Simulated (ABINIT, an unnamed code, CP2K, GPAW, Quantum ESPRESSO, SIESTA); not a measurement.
SrGe₂Rh₂ (I4/mmm, 5 atoms in the cell) computed with different codes at matched settings

Self-consistent single point.

```
Sr(GeRh)2
1.0
   -2.09918     2.09918     5.42021
    2.09918    -2.09918     5.42021
    2.09918     2.09918    -5.42021
Sr Ge Rh
1 2 2
Direct
  0.00000   0.00000   0.00000
  0.63367   0.63367   0.00000
  0.36633   0.36633   0.00000
  0.25000   0.75000   0.50000
  0.75000   0.25000   0.50000
```

All programs got the same cell, k-point mesh and kind of occupations (in the unnamed code's words: kpoints.mp_grid.grid = 7 7 7; scf.occupations.method = gaussian; scf.occupations.width = 0.05 eV); potentials, basis and cutoffs are each program's usual ones.

| code | model | pressure (GPa) | largest force (eV/Å) | k-points | cutoff |
|---|---|---|---|---|---|
| GPAW | PBEsol, GPAW PAW datasets PBEsol (made by gpaw-setup) | -1.74 | 0.101 | 40 | 550 eV |
| unnamed code | PBEsol, PAW files made with PBE | -2.46 | 0.058 | 40 | default |
| SIESTA | GGA PBEsol, numerical atomic orbitals DZP, PseudoDojo PBEsol standard norm-conserving potentials (rewritten from UPF to PSML) | 3.53 | 0.297 | 172 | grid 350 Ry |
| Quantum ESPRESSO | PBEsol, GBRV 1.5 ultrasoft (PBESOL) pseudopotentials | -2.48 | 0.060 | 40 | 50 Ry |
| ABINIT | PBEsol, norm-conserving pseudopotentials (PseudoDojo nc-sr-04 PBEsol standard) | -2.33 | 0.086 | 40 | 1197 eV |
| CP2K | PBEsol, GPW, DZVP-MOLOPT-SR-GTH basis, GTH-PBE potentials (GTH_POTENTIALS) | 0.92 | 0.292 | 172 | grid 500 Ry |

The spread over the programs that give each value: pressure within 6.01 GPa; largest force within 0.239 eV/Å.

The starting cell comes from a database of computed structures (which also holds hypothetical and non-ambient phases and stackings), without a prior relaxation at this level. On the unnamed code's run: Spin polarisation is off.

Problem. Why do the programs differ, and what cannot be compared?

Solution. Differences of this kind can come from the potentials, where these differ, and from what each basis and cutoff leave unconverged. The valence holds different numbers of electrons (GPAW 48, the unnamed code 72, SIESTA 72, Quantum ESPRESSO 68, ABINIT 72, CP2K 52). The zero of total energies and Fermi levels follows the potentials and each program's conventions, so they are not compared here. SIESTA and CP2K use small atom-centred bases, whose incompleteness enters pressures, forces and empty levels differently from a plane-wave cutoff. The unnamed code's pressure is given at a fixed set of plane waves, as the other plane-wave codes print theirs; with its correction for the finite basis it is -2.41 GPa. The programs reduce the same mesh by symmetry to different extents, which changes the work and not the result. In the pressure, SIESTA (by 5.92) and CP2K (by 3.31) lie more than 1 GPa from the median of the plane-wave programs. In the force vectors, SIESTA (by 0.224) and CP2K (by 0.219) lie more than 0.08 eV/Å from the median of the plane-wave programs.

Left out of this page: Elk and FLEUR (not drawn, or without a comparable value).

Keys are those of the unnamed code.
